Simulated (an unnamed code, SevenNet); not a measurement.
Be5Au (F-43m, No. 216): enthalpy of formation by level of theory

No measured value is used here.

```tsv
level (code)	value (eV/atom)
SevenNet-0 (SevenNet)	-0.088
LDA (unnamed code)	-0.124
PBE (unnamed code)	-0.089
PBEsol (unnamed code)	-0.118
PBE-D4 (unnamed code)	-0.084
rVV10 (unnamed code)	-0.035
r²SCAN (unnamed code)	-0.090
HSE06 (unnamed code)	-0.097
PBE0 (unnamed code)	-0.093
```

Density-functional levels without +SOC have no spin–orbit coupling, which shifts binding energies of heavy elements. Each level is taken at its own relaxed cell. With PBE-D4, an interatomic distance lies near a switch of the dispersion term, which can move that cell. Cutoffs and k meshes differ between the levels. The unnamed code's density-functional and Hartree–Fock values are scalar-relativistic unless marked +SOC, with PAW data made under PBE.

Machine-learned potentials (SevenNet-0) are trained on DFT data, which may include these solids.

The unnamed code is an electronic-structure program.
